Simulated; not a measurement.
The reference is AgBr in the rock salt structure (space group Fm-3m, No. 225; a = 5.841 Å). Axes: x, y, z lie along the cube axes.

(Cell as relaxed with PBE.)

Levels (PAW): PBE (420 eV, without spin-orbit coupling); r2SCAN (500 eV, scalar-relativistic without spin-orbit coupling).

Each level relaxes its own structure.

| base | PBE | r2SCAN |
|---|---|---|
| volume per atom | 24.91 Å³ | 24.20 Å³ |
| lattice parameter a | 11.038 bohr | 10.932 bohr |
| band gap | 0.69 eV | 1.29 eV |

Modification: biaxial strain −0.36 %, plane normal [001], relaxed out of plane (Cartesian); in-plane vectors clamped, the third vector and the atoms free.

| quantity | PBE | r2SCAN |
|---|---|---|
| valley order (the lowest conduction-band minima on the path, energy above the VBM, named in the base's zone) | Γ 0.66 eV; X along [100] 1.68 eV; X along [001] 1.69 eV | (withheld) |
| energy relative to the base (free energy F) | +0.1 meV/atom | (withheld) |
| out-of-plane strain | +0.44 % | (withheld) |
| mean in-plane stress (compression positive) | +0.2 GPa | (withheld) |

Q: Given the PBE results, estimate those of r2SCAN.

A: 
- valley order (the lowest conduction-band minima on the path, energy above the VBM, named in the base's zone), r2SCAN: Γ 1.27 eV; X along [100] 2.20 eV; X along [001] 2.21 eV
- energy relative to the base (free energy F), r2SCAN: +0.1 meV/atom
- out-of-plane strain, r2SCAN: +0.38 %
- mean in-plane stress (compression positive), r2SCAN: +0.2 GPa

Both order the valleys alike; PBE's out-of-plane strain lies 0.06 % above r2SCAN's; the two agree on the energy relative to the base and in-plane stress. Neither level is exact; r2SCAN is the comparison here, not a measurement.

No phonon test of stability was made.
